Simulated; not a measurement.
Input:

End structure of OH on the 1x1 (111) surface of fcc Pd, one in a 2x2 cell, started at the site 'hollow Pd-Pd-Pd over Pd at depth 4.5 Å':

```yaml
crystal:
  lattice:
    - [5.57722, 0.00000, 0.00000]
    - [-2.78861, 4.83001, 0.00000]
    - [0.00000, 0.00000, 26.00000]
  atoms:
    - { symbol: Pd, position: [0.16667, 0.33333, 0.36893] }
    - { symbol: Pd, position: [0.16667, 0.83333, 0.36893] }
    - { symbol: Pd, position: [0.66667, 0.33333, 0.36893] }
    - { symbol: Pd, position: [0.66667, 0.83333, 0.36893] }
    - { symbol: Pd, position: [0.33333, 0.16667, 0.45653] }
    - { symbol: Pd, position: [0.33333, 0.66667, 0.45653] }
    - { symbol: Pd, position: [0.83333, 0.16667, 0.45653] }
    - { symbol: Pd, position: [0.83333, 0.66667, 0.45653] }
    - { symbol: Pd, position: [0.00105, 0.00068, 0.54268] }
    - { symbol: Pd, position: [0.99980, 0.50016, 0.54700] }
    - { symbol: Pd, position: [0.49926, 0.00073, 0.54269] }
    - { symbol: Pd, position: [0.49930, 0.49892, 0.54268] }
    - { symbol: Pd, position: [0.16165, 0.33833, 0.63198] }
    - { symbol: Pd, position: [0.16144, 0.82387, 0.63206] }
    - { symbol: Pd, position: [0.67603, 0.33848, 0.63206] }
    - { symbol: Pd, position: [0.66637, 0.83360, 0.62867] }
    - { symbol: O, position: [0.33275, 0.16695, 0.68552] }
    - { symbol: H, position: [0.33216, 0.16724, 0.72284] }
```

Model: 18-atom slab, 6.8 Å thick at the start under the adsorbate (thin: gaps and levels are the slab's own), 6x6x1 mesh, Fermi-Dirac 0.1 eV, dipole correction, single point; no symmetry held, on the structure that PBE left; no spin, no spin-orbit, no U, no dispersion correction. At the end it is bonded to 3 Pd. In PBE this state lies 0.06 eV over the lowest of the starts that converged ('hollow Pd-Pd-Pd over Pd at depth 2.3 Å').

A negative adsorption energy means that the adsorbate is more stable on the surface than in its reference.

**Question.** What change of the step from the bottom to the top vacuum level, against the clean slab does r2SCAN, at the PBE geometry give?

**Answer.** -1.36 eV

**Question.** Estimate the adsorption energy against H2O(g) − ½ H2(g) at the same level that r2SCAN, at the PBE geometry returns for this input.

**Answer.** 0.37 eV

**Question.** Estimate the change of the work function that r2SCAN, at the PBE geometry returns for this input.

**Answer.** -1.39 eV

**Question.** Predict the work function of the top face from r2SCAN, at the PBE geometry.

**Answer.** 3.84 eV
